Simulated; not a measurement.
Start from NaI in the rock salt structure (space group Fm-3m, No. 225; a = 6.528 Å). Axes: x, y, z lie along the cube axes.

All numbers come from PBE, no spin-orbit coupling.

One thing is altered: the cell is stretched by 3.00 % along z with no lateral relaxation, atoms relaxed at fixed cell.

Problem. Predict the new stress.

Solution. The stress (xx, yy, zz, yz, xz, xy; compression positive) is (-0.21, -0.21, -0.72, 0.00, 0.00, 0.00) GPa.

Problem. Estimate the effect on the hole mass.

Solution. The hole mass amounts to 0.40 mₑ along z, 1.9 mₑ across (at Γ).

Problem. What happens to the energy relative to the base?

Solution. The energy grows by 2.5 meV/atom.

With I present, leaving out spin-orbit coupling can change the band edges. The levels and masses belong to the bands next to the band gap. The cells carry an imposed strain or load. Effective masses come from finite differences of ±0.01 Å⁻¹. No phonon test of stability was made.
